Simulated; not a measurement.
Cubic perovskite KMgF₃ was calculated with revPBE (plane waves, PAW).

Settings: plane-wave cutoff 520 eV, 8×8×8 k mesh, Fermi–Dirac smearing 0.01 eV, scalar-relativistic PAW data made under PBE.

Pressure at four volumes; x = ln(V/13.992 Å³). One pressure is withheld.

```csv
V (Å³/atom),x,P (GPa)
13.153,-0.0618,?
13.432,-0.0408,2.58
13.992,0.0000,0.00
14.832,0.0583,-2.96
```

Question: Pass a parabola P(x) through the three rows shown, estimate the bulk modulus and its pressure derivative near zero pressure, and predict the withheld pressure.

Answer: Slopes between the rows: (0.00 − (2.58))/(0.0000 − (-0.0408)) = -63.24 and (-2.96 − (0.00))/(0.0583 − (0.0000)) = -50.77 GPa. Their difference over the span 0.0991 is c = 12.47/0.0991 = 125.8 GPa, so P(x) = 2.58 + (-63.24)(x − (-0.0408)) + 125.8 (x − (-0.0408))(x − (0.0000)). At the middle row B = −dP/dx = −[-63.24 + 125.8 × 0.0408] = 58.1 GPa, and B′ = dB/dP = 2c/B = 4.3. At x = -0.0618 the parabola gives 4.07 GPa; the run gives 4.09 GPa. The Birch–Murnaghan fit to the energies at all volumes has B0 = 57.7 GPa and B′ = 4.4.

Measured, for comparison: bulk modulus 75.1 GPa (room temperature, no zero-point or thermal correction, our sources range from 71.2 to 75.1; as tabulated in Vaitheeswaran et al. (2007), arXiv:cond-mat/0703621). Computed (rounded) less measured: bulk modulus -23 % (-19 % to -23 % over the range).

Note: the cell's volume is over a tenth larger than the published one. This is revPBE's own overestimate, and it goes with the too low bulk modulus.
